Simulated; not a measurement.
Defect: interstitial Be in 2H silicon carbide, charge state +2. Method: PBE, PAW (plane waves to 420 eV).

Settings: 72 host sites, the relaxed PBE lattice, the Γ point alone, smearing 0.01 eV, spin-restricted, no image-charge correction. No zero-point or tunnelling terms. The host's phase is taken as given; its stability against other phases was not computed. The charge state is imposed; whether it is stable for some Fermi level was not computed. Sites that were not tried may lie lower.

Barriers: single points on a 2×2×2 k-point mesh shifted by half a step along c at the bands' geometries (they differ from the bands' own by up to 0.11 eV, and are uncertain by about as much).

The step: one Be atom jumps by itself. Atoms about the jump, Cartesian Å from the middle of the jump, before and after:

| atom | x0 | y0 | z0 | x1 | y1 | z1 |
|---|---|---|---|---|---|---|
| Be1 | 0.00 | 0.00 | -1.26 | 0.00 | 0.00 | 1.26 |
| C2 | -1.48 | -0.86 | -0.89 | -1.55 | -0.89 | -0.90 |
| C3 | 1.48 | -0.86 | -0.89 | 1.55 | -0.89 | -0.90 |
| C4 | 0.00 | 1.71 | -0.89 | 0.00 | 1.79 | -0.90 |
| Si5 | 0.00 | -1.90 | -0.17 | 0.00 | -1.81 | -0.35 |
| Si6 | -1.64 | 0.95 | -0.17 | -1.57 | 0.91 | -0.35 |
| Si7 | 1.64 | 0.95 | -0.17 | 1.57 | 0.91 | -0.35 |
| C8 | 0.00 | -1.80 | 1.69 | 0.00 | -1.71 | 1.64 |
| C9 | -1.55 | 0.90 | 1.69 | -1.48 | 0.86 | 1.64 |
| C10 | 1.55 | 0.90 | 1.69 | 1.48 | 0.86 | 1.64 |
| Si11 | -1.55 | -0.90 | 2.30 | -1.64 | -0.95 | 2.36 |
| Si12 | 1.55 | -0.90 | 2.30 | 1.64 | -0.95 | 2.36 |
| Si13 | 0.00 | 1.79 | 2.30 | 0.00 | 1.90 | 2.36 |

Q: Predict the transition state.

A: 
```json
[
 {"atom": "Be1", "x": "0.00", "y": "0.00", "z": "-0.03"},
 {"atom": "C2", "x": "-1.49", "y": "-0.86", "z": "-0.84"},
 {"atom": "C3", "x": "1.48", "y": "-0.86", "z": "-0.84"},
 {"atom": "C4", "x": "0.00", "y": "1.72", "z": "-0.84"},
 {"atom": "Si5", "x": "0.00", "y": "-1.99", "z": "-0.26"},
 {"atom": "Si6", "x": "-1.72", "y": "1.00", "z": "-0.26"},
 {"atom": "Si7", "x": "1.72", "y": "1.00", "z": "-0.26"},
 {"atom": "C8", "x": "0.00", "y": "-1.78", "z": "1.64"},
 {"atom": "C9", "x": "-1.54", "y": "0.89", "z": "1.64"},
 {"atom": "C10", "x": "1.54", "y": "0.89", "z": "1.64"},
 {"atom": "Si11", "x": "-1.57", "y": "-0.90", "z": "2.30"},
 {"atom": "Si12", "x": "1.56", "y": "-0.90", "z": "2.30"},
 {"atom": "Si13", "x": "0.00", "y": "1.81", "z": "2.30"}
]
```
It lies 1.63 eV above the start and 1.63 eV above the end. The check of the saddle point's order was inconclusive, and it lies on a symmetry element of the cell, where a band can be held.
